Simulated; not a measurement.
For rutile RuO₂, rVV10 (PAW) gives:

lattice constant a: 4.541 Å
c axis length: 3.153 Å
bulk modulus: 246 GPa
cohesive energy: 5.52 eV/atom

Task: What does r²SCAN+rVV10 (PAW) give for the same quantities?

Result: 
- lattice constant a: 4.466 Å (falls by 1.7 %)
- lattice parameter c: 3.105 Å (decreases by 1.5 %)
- bulk modulus: 287 GPa (goes up by 17 %)
- cohesive energy: 5.36 eV/atom (shrinks by 0.16 eV/atom)

For comparison: lattice constant a 4.497 Å (measured, room temperature, no zero-point or thermal correction; as tabulated in Hiroi (2015), arXiv:1503.02262); lattice parameter c 3.105 Å (measured, room temperature, no zero-point or thermal correction; as tabulated in Hiroi (2015), arXiv:1503.02262); bulk modulus 270 GPa (measured, room temperature, no zero-point or thermal correction; as tabulated in LI and ZENG (2008), arXiv:0807.3251).

Changes are worked out from the printed values.

Unless a cell is named, each level is at its own relaxed cell (rVV10 10.84, r²SCAN+rVV10 10.32 Å³/atom).

The crystal itself was run without spin with rVV10, r²SCAN+rVV10; a magnetic state was not tried in these runs. The cohesive energies refer to spin-polarised free atoms, and the Ru atom's state differs: 2 unpaired electrons with rVV10, 4 with r²SCAN+rVV10 (the real atom's ground state is a quintet, with 4). Part of the change in cohesive energy can come from this.

The program's density-functional and Hartree–Fock values are scalar-relativistic unless marked +SOC, with PAW data made under PBE.
